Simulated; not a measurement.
# Mg3Sb2: response to strain

The parent structure is Mg₃Sb₂ (space group P-3m1, No. 164).

```
CELL_PARAMETERS angstrom
      4.55082     0.00000     0.00000
     -2.27541     3.94112     0.00000
      0.00000     0.00000     7.18056
ATOMIC_POSITIONS crystal
  Sb 0.33333 0.66667 0.22416
  Sb 0.66667 0.33333 0.77584
  Mg 0.00000 0.00000 0.00000
  Mg 0.33333 0.66667 0.63261
  Mg 0.66667 0.33333 0.36739
```

Cartesian axes are those of the cell as printed.

Strains are applied to the cell and any free atomic positions relax; under biaxial strain the out-of-plane vector relaxes too.

Computed with Kohn–Sham DFT with the PBEsol functional, run with PAW and 420 eV plane waves, no SOC.

Computed cases, in order: biaxial strain −0.55 %, plane normal [001], relaxed out of plane; the unstrained base; biaxial strain +1.57 %, plane normal [001], relaxed out of plane; biaxial strain +1.74 %, plane normal [001], relaxed out of plane.

Task: Between which two neighbouring cases does the band gap open or close?

Result: Between the unstrained base (0.15 eV) and biaxial strain +1.57 %, plane normal [001], relaxed out of plane (zero). The whole series: biaxial strain −0.55 %, plane normal [001], relaxed out of plane: 0.21 eV; the unstrained base: 0.15 eV; biaxial strain +1.57 %, plane normal [001], relaxed out of plane: zero; biaxial strain +1.74 %, plane normal [001], relaxed out of plane: zero.

Spin-orbit coupling, missing from the scalar runs, can matter with Sb. No phonon test of stability was made. All final runs are without spin polarisation. The zero or small gap of Mg3Sb2 can change with the level of theory.
